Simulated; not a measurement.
**K2S under a change: biaxial strain −0.94 %, plane normal [001], relaxed out of plane**

Base system: K₂S in the anti-fluorite structure (space group Fm-3m, No. 225; a = 7.462 Å). Axes: x, y, z lie along the cube axes.

Perturbation: biaxial strain −0.94 %, plane normal [001], relaxed out of plane (Cartesian); in-plane vectors clamped, the third vector and the atoms free.

Level of theory: PBE, scalar-relativistic without spin-orbit coupling. Settings: 8×8×8 k-points, 0.05 eV Fermi–Dirac smearing.

| quantity | base | changed | shift |
|---|---|---|---|
| volume per atom | 34.63 Å³ | 34.18 Å³ | -0.445 Å³ |
| shortest interatomic distance | 3.231 Å | 3.217 Å | -0.014 Å |
| energy relative to the base (free energy F) | 0 meV/atom | +0.8 meV/atom | +0.8 meV/atom |
| pressure (mean of the normal stresses, compression positive) | 0.01 GPa | 0.25 GPa | +0.24 GPa |
| band gap | 2.32 eV | 2.34 eV | +0.02 eV |
| gap character | – | indirect, M → Γ | – |
| electron mass | 0.36 mₑ (at Γ) | 0.36 mₑ (at Γ) | – |
| valley order (the lowest conduction-band minima on the path, energy above the VBM, named in the base's zone) | Γ 2.32 eV; X along ⟨100⟩ 3.50 eV | Γ 2.34 eV; X along [001] 3.48 eV; X along [100] 3.51 eV | – |
| out-of-plane strain | – | +0.60 % | – |
| ratio −ε⊥/ε∥ | – | 0.64 | – |
| mean in-plane stress (compression positive) | – | +0.4 GPa | – |

Final structure (turned so that z lies along the plane normal):

```xyz
3
Lattice="5.2269 0.0000 0.0000 0.0000 5.2269 0.0000 2.6135 -2.6135 3.7533" Properties=species:S:1:pos:R:3 pbc="T T T"
S      0.0000     0.0000     0.0000
K      5.2269     2.6135     1.8767
K      2.6135     0.0000     1.8767
```

Cost of the whole job for the changed cell (relaxation, final SCF and bands): roughly 18 core-seconds.

Effective masses come from finite differences of ±0.01 Å⁻¹. No phonon test of stability was made. Labels are those of the standard path for the cell's own space group.
